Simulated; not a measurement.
Given:

```xyz
4
Lattice="3.2373 0.0000 0.0000 -1.6187 2.8036 0.0000 0.0000 0.0000 5.2221" Properties=species:S:1:pos:R:3 pbc="T T T"
Zn     1.6187     0.9345     2.6141
Zn     0.0000     1.8691     0.0031
O      1.6187     0.9345     4.5940
O      0.0000     1.8691     1.9829
```

Space group of this cell: P6_3mc, wurtzite. The cell is taken as given; by r2SCAN its mean pressure is -0.5 GPa.

Level of theory: r2SCAN (plane waves, PAW).

The current runs along the normal of the first two printed vectors; no spin-orbit coupling. Scaled by the factor s: all lengths (ions clamped). Meshes 12×12×6 and 12×12 across the current in all rows.

```csv
s,mean pressure (GPa),slowest mid-gap decay constant κ (1/Å)
0.98,9.7,?
1.00,-0.5,0.131
1.02,-8.2,0.120
```

Problem. Take the slope of the slowest mid-gap decay constant κ against ln s from the two given rows, extrapolate to s = 0.98, and say what the run there gives.

Solution. Slope = (0.120 − 0.131) / ln 1.02 = -0.555 1/Å. The line gives 0.131 + (-0.555) × ln 0.98 = 0.142 1/Å. The run gives 0.141 1/Å, which agrees with the line: the small difference is no larger than what rounding and the energy grid (steps of 0.07 to 0.08 eV, so that mid-gap is met only roughly) can cause.
